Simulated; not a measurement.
Reference: Ru (P6_3/mmc), PBEsol, DFPT electron-phonon coupling, linearised Boltzmann equation (plane waves, PAW, scalar-relativistic); geometry: relaxed with this functional, without spin-orbit coupling.

```yaml
crystal:
  lattice:
    - [2.69197, 0.00000, 0.00000]
    - [-1.34598, 2.33131, 0.00000]
    - [0.00000, 0.00000, 4.24594]
  atoms:
    - { symbol: Ru, position: [0.33333, 0.66667, 0.25000] }
    - { symbol: Ru, position: [0.66667, 0.33333, 0.75000] }
```

* **resistivity at 300 K**: 6.2 μΩ·cm
* **mean free path at 300 K**: 9.2 nm
* **electron-phonon coupling λ**: 0.44
* **logarithmic mean phonon energy**: 24 meV

Task: Replace Ru by Os on the same sites and relax. What happens?

Result: Os (P6_3/mmc): volume per atom 13.3 to 13.9 Å³; resistivity at 300 K rises (6.2 μΩ·cm to 7.2 μΩ·cm); mean free path at 300 K stays about the same (9.2 nm to 8.7 nm); electron-phonon coupling λ stays about the same (0.44 to 0.41); logarithmic mean phonon energy falls (24 meV to 20 meV).

Task: Replace Ru by Re on the same sites and relax. What happens?

Result: Re (P6_3/mmc): volume per atom 13.3 to 14.6 Å³; resistivity at 300 K rises (6.2 μΩ·cm to 12.6 μΩ·cm); mean free path at 300 K falls (9.2 nm to 5.6 nm); electron-phonon coupling λ rises (0.44 to 0.68); logarithmic mean phonon energy falls (24 meV to 15.4 meV).

Task: Swap Ru for Lu, keeping the structure type. How do these values move?

Result: Lu (P6_3/mmc): volume per atom 13.3 to 27.4 Å³; resistivity at 300 K rises (6.2 μΩ·cm to 43 μΩ·cm); mean free path at 300 K falls (9.2 nm to 2.8 nm); electron-phonon coupling λ rises (0.44 to 0.57); logarithmic mean phonon energy falls (24 meV to 9.0 meV).

Moves up to 7 % count as about the same. Metals; harmonic phonons alone scatter; means over directions. The mean free path is weighted by the current that each state carries. Halving the electron mesh moves these values by up to 5 %; q meshes are mostly untested. Some of the runs warned that the eigensolver left states short of its tolerance. Spin-orbit coupling is left out.

The missing spin-orbit coupling matters most for Lu (P6_3/mmc), Os (P6_3/mmc), Re (P6_3/mmc).
